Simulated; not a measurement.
## A computed series for LiOsO3: pressure series

The reference is LiOsO$_{3}$ (space group R3c, No. 161; a = 5.0296 Å, c = 13.2190 Å (hexagonal axes)).

Cell and atoms are relaxed at each pressure.

The values are results of PBEsol (plane waves to 420 eV, PAW, no SOC), not measurements.

Candidates:
(a) P = 7.5 GPa
(b) P = 10 GPa
(c) P = 1.5 GPa

For the base:

The C/a ratio is 2.628.

Order them by c/a ratio, highest first.

(b) P = 10 GPa (2.650), (a) P = 7.5 GPa (2.644), (c) P = 1.5 GPa (2.631)

Relaxations keep the symmetry of their start, so a distortion to a lower symmetry or another phase is not found. No Hubbard U is applied, and all runs are without spin polarisation; the real material is a polar metal with no observed magnetic order.

The program is a quantum-chemistry and plane-wave code.
